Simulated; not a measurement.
Base system: PbF2 in the fluorite structure (space group Fm-3m, No. 225).

Space group Fm-3m (No. 225); a = 5.8986 Å, b = 5.8986 Å, c = 5.8986 Å, α = 90.00°, β = 90.00°, γ = 90.00°

| atom | site | symmetry | x | y | z |
|---|---|---|---|---|---|
| Pb | 4a | m-3m | 0.0000 | 0.0000 | 0.0000 |
| F | 8c | -43m | 0.2500 | 0.2500 | 0.2500 |
(The calculation used a cell of 3 atoms; values per cell refer to that cell.)

Levels (PAW): PBEsol (420 eV, no SOC); HSE06 (420 eV, without spin-orbit coupling).

The geometry is relaxed with PBEsol.

| Property | Result |
|---|---|
| PBEsol band gap | 4.31 eV |

Question: Predict the band gap from HSE06.

Answer: The band gap grows by 1.41 eV, from 4.31 eV to 5.72 eV.

Single points use the geometry relaxed with PBEsol. HSE06 was sampled on its mesh, a few special points and the semilocal edge points, so its gap is an upper bound. Spin-orbit coupling, missing from the scalar runs, can matter with Pb. Whether these cells are dynamically stable was not tested.
